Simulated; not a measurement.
Related cells compared by their band gap.

Cell A: Si (P6₃/mmc), 4 atoms in the cell; this is a structure built by hand that this text hasn't matched to a measured one, k-point mesh 12×12×6 on the run's own vectors.
```yaml
crystal:
  lattice:
    - [3.85146, 0.00000, 0.00000]
    - [-1.92573, 3.33546, 0.00000]
    - [0.00000, 0.00000, 6.36486]
  atoms:
    - { symbol: Si, position: [0.33333, 0.66667, 0.06295] }
    - { symbol: Si, position: [0.66667, 0.33333, 0.56295] }
    - { symbol: Si, position: [0.66667, 0.33333, 0.93705] }
    - { symbol: Si, position: [0.33333, 0.66667, 0.43705] }
```

Cell B: Si (P6₃/mmc), 8 atoms in the cell; this is a structure built by hand that this text hasn't matched to a measured one, k-point mesh 12×12×4 on the run's own vectors.
```
CELL_PARAMETERS angstrom
      3.85889     0.00000     0.00000
     -1.92944     3.34189     0.00000
      0.00000     0.00000    12.67583
ATOMIC_POSITIONS crystal
  Si 0.00000 0.00000 0.09326
  Si 0.00000 0.00000 0.59326
  Si 0.00000 0.00000 0.90674
  Si 0.00000 0.00000 0.40674
  Si 0.33333 0.66667 0.15591
  Si 0.66667 0.33333 0.65591
  Si 0.66667 0.33333 0.84409
  Si 0.33333 0.66667 0.34409
```

Computed with an electronic-structure code (plane waves, PAW), the program's default PAW set, cutoff 500 eV. The structures are at rest with PBE; other levels are single points on them. Neutral cells; Fermi-Dirac smearing of at most 0.05 eV in the solids, energies taken to zero width. The lattices are those relaxed with PBE, so at other levels the solids can be strained. No structure search was made; lower ones may exist. A dispersion term ran beside these levels; it doesn't touch the electrons. Gaps are highest filled to lowest empty Kohn-Sham level on the run's k-point mesh, states of defects and surfaces included; edges off the mesh make the true gap smaller, and under 0.08 eV counts as none; a gap is called direct where the least direct separation is within 0.02 eV of it.

### Question
Give the band gap (eV) at the level r2SCAN, cell by cell.

### Answer
```
system           r2SCAN
------  ---------------
A       0.63 (indirect)
B       0.79 (indirect)
```

With r2SCAN the value of B exceeds that of A by 0.16 eV.

The program is a first-principles code.
